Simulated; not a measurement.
Formation energy of the bound charge states of Nb on the Zr site + O interstitial in monoclinic ZrO2 (start: the Zr site; void 2.47 Å away; 96-site cell, 2×2×2 shifted sampling) against the Fermi level, O-rich (Δμ(O) = 0.00 eV, Δμ(Zr) = -10.26 eV, Δμ(Nb) = -9.27 eV, bounded by Nb2O5 (C2/c); only phases computed here count, gases as isolated molecules at 0 K). Calculation: PBE, PAW (plane waves to 420 eV).

Set-up: 96-site cell; 2×2×2 shifted k-points; charged states image-corrected; energies good to tenths of an eV; flagged in the runs: a host whose relaxation on this sampling wasn't shown to rest, a strain field that reaches the edge of the cell.

```tsv
E_F − E_VBM (eV)	q = +1	q = 0	q = −1
0.00	0.95	2.32	3.15
0.42	1.37	2.32	2.72
0.85	1.80	2.32	2.30
1.27	2.22	2.32	1.87
1.70	2.65	2.32	1.45
2.12	3.07	2.32	1.02
2.55	3.50	2.32	0.60
2.98	3.92	2.32	0.17
3.40	4.35	2.32	-0.25
```

Crossings of the lowest lines: (+1/−1) at 1.10 eV.
